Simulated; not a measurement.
# Convergence test for BN (P6_3/mmc, 4 atoms in the cell)

```yaml
crystal:
  lattice:
    - [2.45861, 0.00000, 0.00000]
    - [-1.22931, 2.12922, 0.00000]
    - [0.00000, 0.00000, 7.24257]
  atoms:
    - { symbol: B, position: [0.66667, 0.33333, 0.75000] }
    - { symbol: B, position: [0.33333, 0.66667, 0.25000] }
    - { symbol: N, position: [0.00000, 0.00000, 0.75000] }
    - { symbol: N, position: [0.00000, 0.00000, 0.25000] }
```

Level of theory: HSE06, PAW files made with PBE (plane waves).

The starting cell comes from a database of computed structures (which also holds hypothetical and non-ambient phases and stackings), without a prior relaxation at this level. Its layers are stacked with N directly over N, unlike ordinary hexagonal BN, where B lies over N. Its lattice was rescaled by a random factor within 2.5 % of one. In the base run, with a pressure of about 11 GPa the cell is away from its equilibrium volume at this level. The program's pressure includes its estimate of the finite-basis (Pulay) stress.

Held fixed: basis.ecutwfc = 30.9 Ry; hamiltonian.xc = hse06; hamiltonian.pseudopotentials = {kind: paw} (an earlier, softer set of the program's PAW files); scf.occupations.method = fixed.

ΔF is the free energy per atom less that of the last row (12 12 4).

| kpoints.mp_grid.grid | ΔF (meV/atom) | pressure (GPa) | k-points |
|---|---|---|---|
| 7 7 2 | 0.17 | 11.20 | 16 |
| 8 8 3 | 0.04 | 11.20 | 20 |
| 9 9 3 | 0.00 | 11.20 | 24 |
| 10 10 3 | 0.00 | 11.20 | 28 |
| 12 12 4 | 0.00 | 11.19 | 57 |

Pressure within 0.2 GPa of the last row: from kpoints.mp_grid.grid = 7 7 2 on, the coarsest one. The value it settles on is 11.2 GPa at this level of theory and with the other settings as held.

Energy within 5 meV/atom of the last row: from kpoints.mp_grid.grid = 7 7 2 on, the coarsest one.

Keys are those of the program.
